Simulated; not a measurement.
DFT, PBE, plane waves, the program's default PAW files: Ru(0001) slab of 4 layers, 3x3, atoms displaced (Ru36), unrelaxed, 36 atoms. Basis and mesh were picked for this test and aren't claimed converged.

| Quantity | Result |
|---|---|
| cell | 8.12, 8.12, 20.42 Å; 90, 90, 60° |
| distance to the nearest atom | 2.57 to 2.67 Å |
| task | single point |
| k mesh | 4×4×1 |
| hamiltonian.xc | pbe |
| kind of files | paw |
| scf.occupations.method | fermi_dirac |
| scf.occupations.width | 0.1 eV |
| output.forces | true |
| memory maximum (--max-ram) | 200GiB |
| accuracy | medium (default) |
| basis.precision | auto (default) |
| basis.xc_grid | 2 (default) |
| scf.eigensolver.kind | auto (default) |
| scf.convergence.dr2_threshold | 1e-07 (default) |
| scf.lower_state_search | light (default) |
| k-points after symmetry | 10 |
| bands at the start | 346 |
| electrons | 576 |
| plane waves at Γ | 22791 |
| cutoff (eV) | 420 |
| FFT grid | 60×60×144 |
| symmetry operations | 1 |

It runs on a single node (Arm Neoverse V2, 96 cores on 1 socket, no SMT, 1 L3 cache group; 94 cores' worth of CPU time may be used).

Times are wall-clock medians of two to five runs, from launch to exit, with nothing else on the machine. Unless noted, each process is bound to its own block of adjacent cores. Build: release build for Arm (Neoverse V2), one process with threads. Other compilers and libraries give other times. Scratch files lie in a memory file system.

First run (32 threads, scf.mixing.preconditioner = auto (default), scf.mixing.algorithm = auto (default)):

```
── phase timings ───────────────────────
phase                  total
diag                 17.366s
density               0.772s
forces                0.757s
mixing                0.409s
complement_search     0.405s
potential             0.116s
xc_out                0.010s
paw_out               0.004s
energy_assemble       0.004s
energy                0.002s
fermi                 0.002s
hubbard               0.000s
efg                   0.000s
work_function         0.000s
charged_cell          0.000s
Σ                    19.847s
```

Second run:

```
── phase timings ───────────────────────
phase                  total
diag                 63.028s
density               3.919s
forces                0.758s
potential             0.536s
complement_search     0.423s
mixing                0.132s
fermi                 0.010s
xc_out                0.009s
energy                0.009s
paw_out               0.004s
energy_assemble       0.004s
hubbard               0.000s
efg                   0.000s
work_function         0.000s
charged_cell          0.000s
Σ                    68.833s
```

Task: Which of these changes turns the first timing block into the second?
A. scf.mixing.algorithm = msr1
B. scf.mixing.preconditioner = kerker
C. scf.mixing.preconditioner = none
D. scf.mixing.algorithm = anderson

Result: B, scf.mixing.preconditioner = kerker. The largest move is in band solves (diag): 17 s to 63 s. The band solves carry the change: the iterations make 62961 against 210586 applications of H to a band, at 0.28 against 0.3 ms of diag time each. As resolved by the program: preconditioner LDOS against Kerker. The other changes gave 20 s (scf.mixing.algorithm = msr1), 47 s (scf.mixing.preconditioner = none), 21 s (scf.mixing.algorithm = anderson), against 69 s here and 20 s at first.

Keys are those of the program.
